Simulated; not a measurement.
# Co, pressure series

Base system: Co in the hcp (Mg type) structure (space group P6_3/mmc, No. 194; a = 2.494 Å, c = 4.032 Å; ferromagnetic).

Cell and atoms are relaxed at each pressure.

Computed with PBE (plane waves to 420 eV, PAW, no spin-orbit coupling), earlier PAW set.

Notes on the quantities. enthalpy: H = E + PV relative to the base's energy.

| change | enthalpy | lattice parameter a | largest site moment |
|---|---|---|---|
| base | – | 2.494 Å | 1.69 μB |
| pressure −2 GPa | -0.14 eV/atom | 2.502 Å | 1.70 μB |
| pressure −1 GPa | -0.07 eV/atom | 2.498 Å | 1.69 μB |
| pressure 0.3 GPa | +0.02 eV/atom | 2.493 Å | 1.68 μB |
| pressure 0.7 GPa | +0.05 eV/atom | 2.491 Å | 1.68 μB |
| pressure 1.5 GPa | +0.10 eV/atom | 2.488 Å | 1.68 μB |
| pressure 3 GPa | +0.20 eV/atom | 2.482 Å | 1.67 μB |
| pressure 5 GPa | +0.33 eV/atom | … | 1.66 μB |
| pressure 7.5 GPa | +0.50 eV/atom | 2.466 Å | 1.65 μB |
| pressure 10 GPa | +0.66 eV/atom | 2.458 Å | 1.64 μB |

Q: Complete the table.

A: 
- pressure 5 GPa, lattice parameter a: 2.475 Å

Only ferromagnetic order, which real hcp cobalt has, was computed. Load acts through the strain it causes; cell and atoms are relaxed under it. Stability against distortions was not tested. Competing high-pressure phases were not computed.

The program is a first-principles code.
